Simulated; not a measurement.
Response to strain in BeS

Start from BeS in the zinc blende structure (space group F-43m, No. 216; a = 4.8757 Å). Axes: x, y, z lie along the cube axes.

Strains are applied to the cell and any free atomic positions relax; under biaxial strain the out-of-plane vector relaxes too; under stress the whole cell relaxes.

All numbers come from Kohn–Sham DFT with the PBE functional, run with PAW and 420 eV plane waves, no SOC, earlier PAW set.

Notes on the quantities. energy relative to the base: free energy F.

```csv
variant,space group,energy relative to the base,band gap,gap character,electron mass
base,F-43m (No. 216),0 meV/atom,3.15 eV,"indirect, Γ → X","0.84 mₑ along k, 0.29 mₑ across (at X)"
"biaxial strain −4.70 %, plane normal [001], relaxed out of plane",I-4m2 (No. 119),+38 meV/atom,2.61 eV,"indirect, Γ → X","0.76 mₑ along k, 0.29 mₑ across (at X)"
isotropic strain −0.90 %,F-43m (No. 216),+3.2 meV/atom,3.09 eV,"indirect, Γ → X","0.83 mₑ along k, 0.29 mₑ across (at X)"
uniaxial strain ε_xx = −1.09 %,I-4m2 (No. 119),+0.9 meV/atom,3.03 eV,"indirect, Γ → M","0.80 mₑ along k, 0.29 mₑ across (at X)"
uniaxial strain ε_yy = −5.85 %,I-4m2 (No. 119),+25 meV/atom,2.50 eV,"indirect, Γ → M","0.73 mₑ along k, 0.30 mₑ across (at X)"
uniaxial strain ε_yy = −2.55 %,I-4m2 (No. 119),+4.7 meV/atom,2.87 eV,"indirect, Γ → M","0.73 mₑ along k, 0.29 mₑ across (at X)"
"uniaxial stress, 8 GPa tension along z",I-4m2 (No. 119),+22 meV/atom,2.89 eV,"indirect, Γ → X","0.83 mₑ along k, 0.31 mₑ across (at X)"
tensor shear ε_xy = −2.97 %,Imm2 (No. 44),+13 meV/atom,2.81 eV,"indirect, Γ → X",–
"uniaxial stress, 3 GPa compression along x",I-4m2 (No. 119),+3.5 meV/atom,2.85 eV,"indirect, Γ → M","0.79 mₑ along k, 0.30 mₑ across (at X)"
"uniaxial stress, 8 GPa compression along z",I-4m2 (No. 119),+28 meV/atom,2.34 eV,"indirect, Γ → M","0.68 mₑ along k, 0.32 mₑ across (at X)"
```

Masses are band curvatures over ±0.01 Å⁻¹ around the edge. Along k means along the line from Γ to the band edge. Stability under load was not tested beyond the relaxation. Labels are those of the standard path for the cell's own space group.
